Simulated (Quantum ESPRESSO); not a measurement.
Troubleshooting Quantum ESPRESSO: a failed run on a (110) slab of Mg (cut from a parent of space group no. 194; 14 atoms in the cell). The aim is a self-consistent single point with DFT, PBE, plane waves, SSSP 1.1.2 efficiency (PBE) pseudopotentials.

Cell that was meant: a = 5.1412 Å, b = 5.4941 Å, c = 19.5160 Å, α = 90.00°, β = 90.00°, γ = 90.00°.

Part of the input:

```fortran
  occupations = 'smearing'
  smearing = 'fermi-dirac'
  degauss = 0.0036749
  nbnd = 12
  edir = 3
  emaxpos = 0.970
  eopreg = 0.05
```

Output, abridged:

```
     Presently no symmetry can be used with electric field

     file Mg.pbe-n-kjpaw_psl.0.3.0.UPF: wavefunction(s)  3S renormalized

 %%%%%%%%%%%%%%%%%%%%%%%%%%%%%%%%%%%%%%%%%%%%%%%%%%%%%%%%%%%%%%%%%%%%%%%%%%%%%%
     Error in routine setup (1):
     too few bands
 %%%%%%%%%%%%%%%%%%%%%%%%%%%%%%%%%%%%%%%%%%%%%%%%%%%%%%%%%%%%%%%%%%%%%%%%%%%%%%

     stopping ...
```

Q: Read the log: what does the program object to, and what is the fix?

A: The fault is too few bands; here the program stops on it instead of giving results. To fix it, raise the band count or leave it to the default. The program stopped before any SCF iteration.

An input that runs soundly differs in these lines (not the only fix; some lines may just follow from the change or write a value another way):
```diff
-  nbnd = 12
```

With that input, the run converged in 19 iterations: free energy E − TS -6400.7304 eV; Fermi level (on the code's own zero) 0.79 eV; largest force (vector length) 0.150 eV/Å (DFT, PBE, plane waves, SSSP 1.1.2 efficiency (PBE) pseudopotentials).

On the sound input: the starting cell comes from a database of computed structures (which also holds hypothetical and non-ambient phases and stackings), without a prior relaxation at this level. The slab is cut from that crystal, and its faces are unrelaxed.
